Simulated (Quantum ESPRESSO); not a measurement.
**A self-consistent single point of Ta2N3 (Pnma, 20 atoms in the cell) with Quantum ESPRESSO**

Method: PBEsol, GBRV 1.5 ultrasoft (PBESOL) pseudopotentials (plane waves; Quantum ESPRESSO).

Input:

```fortran
&control
 calculation = 'scf'
 prefix = 'ta2n3'
 outdir = './tmp'
 pseudo_dir = './'
 tprnfor = .true.
 tstress = .true.
/
&system
 ibrav = 0
 nat = 20
 ntyp = 2
 ecutwfc = 40
 ecutrho = 320
 occupations = 'smearing'
 smearing = 'marzari-vanderbilt'
 degauss = 0.0073499
/
&electrons
 conv_thr = 1.0d-10
 mixing_beta = 0.5
/
ATOMIC_SPECIES
Ta   180.9479  ta_pbesol_v1.uspp.F.UPF
N     14.0070  n_pbesol_v1.2.uspp.F.UPF
CELL_PARAMETERS angstrom
   8.20272000     0.00000000     0.00000000
   0.00000000     2.98648000     0.00000000
   0.00000000     0.00000000     8.16378000
ATOMIC_POSITIONS angstrom
Ta    0.17135482    0.74662000    5.60835358
Ta    8.03136518    2.23986000    2.55542642
Ta    3.93000518    2.23986000    1.52646358
Ta    4.27271482    0.74662000    6.63731642
Ta    1.59034335    0.74662000    0.04114545
Ta    6.61237665    2.23986000    8.12263455
Ta    2.51101665    2.23986000    4.12303545
Ta    5.69170335    0.74662000    4.04074455
N     3.72255839    0.74662000    3.05872345
N     4.48016161    2.23986000    5.10505655
N     0.37880161    2.23986000    7.14061345
N     7.82391839    0.74662000    1.02316655
N     0.99236507    0.74662000    3.68521193
N     7.21035493    2.23986000    4.47856807
N     3.10899493    2.23986000    7.76710193
N     5.09372507    0.74662000    0.39667807
N     2.29807403    0.74662000    5.71146213
N     5.90464597    2.23986000    2.45231787
N     1.80328596    2.23986000    1.62957213
N     6.39943403    0.74662000    6.53420787
K_POINTS automatic
3 8 3  1 1 1
```

Log, with long lists cut:

```
     Message from routine setup:
     using ibrav=0 with symmetry is DISCOURAGED, use correct ibrav instead
     G-vector sticks info
     --------------------
     sticks:   dense  smooth     PW     G-vecs:    dense   smooth      PW
     Sum        2225    1125    333               130379    46171    7373

     bravais-lattice index     =            0
     lattice parameter (alat)  =      15.5009  a.u.
     unit-cell volume          =    1349.6010 (a.u.)^3
     number of atoms/cell      =           20
     number of atomic types    =            2
     number of electrons       =       164.00
     number of Kohn-Sham states=           98
     kinetic-energy cutoff     =      40.0000  Ry
     charge density cutoff     =     320.0000  Ry
     scf convergence threshold =      1.0E-10
     mixing beta               =       0.5000
     number of iterations used =            8  plain     mixing
     Exchange-correlation= SLA  PW   PSX  PSC
                           (   1   4  10   8   0   0   0)

     crystal axes: (cart. coord. in units of alat)
               a(1) = (   1.000000   0.000000   0.000000 )
               a(2) = (   0.000000   0.364084   0.000000 )
               a(3) = (   0.000000   0.000000   0.995253 )

     reciprocal axes: (cart. coord. in units 2 pi/alat)
               b(1) = (  1.000000  0.000000  0.000000 )
               b(2) = (  0.000000  2.746618  0.000000 )
               b(3) = (  0.000000  0.000000  1.004770 )

     ./ta_pbesol_v1.uspp.F.UPF
     Pseudo is Ultrasoft + core correction, Zval = 13.0
     Using radial grid of  921 points,  7 beta functions with:
     Q(r) pseudized with  6 coefficients,  rinner =    1.300   1.300   1.300
                                                       1.300   1.300   1.300
                                                       1.300

     ./n_pbesol_v1.2.uspp.F.UPF
     Pseudo is Ultrasoft + core correction, Zval =  5.0
   [... lines left out ...]
        k(    5) = (   0.1666667   0.8583182   0.1674616), wk =   0.2222222
        k(    6) = (   0.1666667   0.8583182  -0.5023849), wk =   0.1111111
        k(    7) = (   0.1666667   1.2016454   0.1674616), wk =   0.2222222
        k(    8) = (   0.1666667   1.2016454  -0.5023849), wk =   0.1111111
        k(    9) = (  -0.5000000   0.1716636   0.1674616), wk =   0.1111111
        k(   10) = (  -0.5000000   0.1716636  -0.5023849), wk =   0.0555556
        k(   11) = (  -0.5000000   0.5149909   0.1674616), wk =   0.1111111
        k(   12) = (  -0.5000000   0.5149909  -0.5023849), wk =   0.0555556
        k(   13) = (  -0.5000000   0.8583182   0.1674616), wk =   0.1111111
        k(   14) = (  -0.5000000   0.8583182  -0.5023849), wk =   0.0555556
        k(   15) = (  -0.5000000   1.2016454   0.1674616), wk =   0.1111111
        k(   16) = (  -0.5000000   1.2016454  -0.5023849), wk =   0.0555556

     Dense  grid:   130379 G-vectors     FFT dimensions: (  90,  36,  90)

     Smooth grid:    46171 G-vectors     FFT dimensions: (  64,  24,  64)

     Initial potential from superposition of free atoms

     starting charge     163.9918, renormalised to     164.0000

     negative rho (up, down):  7.470E-01 0.000E+00
     Self-consistent Calculation

     iteration #  1     ecut=    40.00 Ry     beta= 0.50
     Davidson diagonalization with overlap
     ethr =  1.00E-02,  avg # of iterations =  2.0

     negative rho (up, down):  7.632E-01 0.000E+00

     total energy              =   -1374.04584527 Ry
     estimated scf accuracy    <       7.26686593 Ry

     iteration #  2     ecut=    40.00 Ry     beta= 0.50
     Davidson diagonalization with overlap
     ethr =  4.43E-03,  avg # of iterations =  4.0

     negative rho (up, down):  7.715E-01 0.000E+00

     total energy              =   -1375.88947881 Ry
     estimated scf accuracy    <       5.41625973 Ry

     iteration #  3     ecut=    40.00 Ry     beta= 0.50
     Davidson diagonalization with overlap
     ethr =  3.30E-03,  avg # of iterations =  2.0

     negative rho (up, down):  7.752E-01 0.000E+00

     total energy              =   -1376.84766300 Ry
     estimated scf accuracy    <       0.09232297 Ry

   [... 12 blocks of this kind left out ...]

     iteration # 16     ecut=    40.00 Ry     beta= 0.50
     Davidson diagonalization with overlap
     ethr =  6.35E-13,  avg # of iterations =  2.0

     negative rho (up, down):  7.875E-01 0.000E+00

     total energy              =   -1376.90020775 Ry
     estimated scf accuracy    <          1.7E-10 Ry

     iteration # 17     ecut=    40.00 Ry     beta= 0.50
     Davidson diagonalization with overlap
     ethr =  1.05E-13,  avg # of iterations =  2.1

     negative rho (up, down):  7.875E-01 0.000E+00
     End of self-consistent calculation

          k = 0.1667 0.1717 0.1675 (  5777 PWs)   bands (ev):

   -50.5492 -50.5480 -50.5448 -50.5445 -50.1556 -50.1546 -50.1501 -50.1498
   -17.3362 -17.2360 -17.2042 -17.1905 -17.1826 -17.1318 -17.1168 -17.0678
   -16.8548 -16.8008 -16.7928 -16.7759 -16.7667 -16.7319 -16.7267 -16.7023
   -16.6766 -16.6294 -16.5888 -16.5854 -16.4723 -16.4625 -16.4522 -16.4492
     0.9587   2.1990   2.2638   3.0548   3.1960   3.4297   3.5459   3.9746
     4.1381   4.3065   4.3341   4.5521  10.2655  10.8204  10.9339  11.0776
    11.6609  11.8136  12.2690  12.4809  12.5871  12.6584  12.7574  12.9925
    13.2639  13.2929  13.4967  13.6072  13.7860  13.9306  14.0790  14.1074
    14.2814  14.3795  14.5782  14.7734  15.2261  15.4359  15.6471  15.7086
    15.8583  15.8675  16.0530  16.2845  16.4931  16.6489  16.7750  17.0902
    17.4388  17.8261  18.2638  18.6309  19.8785  20.0222  20.1093  20.2703
    20.6544  20.9114  20.9815  21.1275  21.1908  21.3551  21.4099  21.5407
    21.6233  21.8363

          k = 0.1667 0.1717-0.5024 (  5776 PWs)   bands (ev):

   -50.5486 -50.5486 -50.5447 -50.5447 -50.1553 -50.1553 -50.1498 -50.1498
   -17.2922 -17.2922 -17.2055 -17.2055 -17.1535 -17.1535 -17.0930 -17.0930
   -16.7984 -16.7984 -16.7885 -16.7885 -16.7526 -16.7526 -16.7097 -16.7097
   -16.6585 -16.6585 -16.5969 -16.5969 -16.4694 -16.4694 -16.4487 -16.4487
     1.4362   1.4362   2.5795   2.5795   3.3481   3.3481   4.0840   4.0840
     4.1403   4.1403   4.4121   4.4121  10.3649  10.3649  11.1050  11.1050
    11.8584  11.8584  12.2573  12.2573  12.6998  12.6998  13.0006  13.0006
    13.0728  13.0728  13.4842  13.4842  13.7317  13.7317  14.0921  14.0921
    14.6268  14.6268  14.8995  14.8995  15.2198  15.2198  15.5084  15.5084
    15.9036  15.9036  16.0523  16.0523  16.5860  16.5860  17.0383  17.0383
    17.6243  17.6243  18.2969  18.2969  20.0151  20.0151  20.4774  20.4774
    20.8461  20.8461  20.9486  20.9486  21.1879  21.1879  21.5526  21.5526
    21.6819  21.6819

   [... 14 blocks of this kind left out ...]

     the Fermi energy is    18.5456 ev

!    total energy              =   -1376.90020775 Ry
   [... lines left out ...]
     atom    9 type  2   force =    -0.00101643    0.00000000   -0.00163588
     atom   10 type  2   force =     0.00101643    0.00000000    0.00163588
     atom   11 type  2   force =     0.00101643    0.00000000   -0.00163588
     atom   12 type  2   force =    -0.00101643    0.00000000    0.00163588
     atom   13 type  2   force =    -0.00062991    0.00000000   -0.00480589
     atom   14 type  2   force =     0.00062991    0.00000000    0.00480589
     atom   15 type  2   force =     0.00062991    0.00000000   -0.00480589
     atom   16 type  2   force =    -0.00062991    0.00000000    0.00480589
     atom   17 type  2   force =    -0.00054268    0.00000000    0.00302524
     atom   18 type  2   force =     0.00054268    0.00000000   -0.00302524
     atom   19 type  2   force =     0.00054268    0.00000000    0.00302524
     atom   20 type  2   force =    -0.00054268    0.00000000   -0.00302524

     Total force =     0.013909     Total SCF correction =     0.000012

     negative rho (up, down):  7.875E-01 0.000E+00
          total   stress  (Ry/bohr**3)                   (kbar)     P=      -71.32
  -0.00049892   0.00000000   0.00000000          -73.39        0.00        0.00
   0.00000000  -0.00045029   0.00000000            0.00      -66.24        0.00
   0.00000000   0.00000000  -0.00050536            0.00        0.00      -74.34

   JOB DONE.
```

The run converged in 17 iterations.

The starting cell comes from a database of computed structures (which also holds hypothetical and non-ambient phases and stackings), without a prior relaxation at this level. Spin polarisation is off. With a pressure of about -7 GPa the cell is away from its equilibrium volume at this level.

Cost on one core of a shared machine: roughly 8 min.
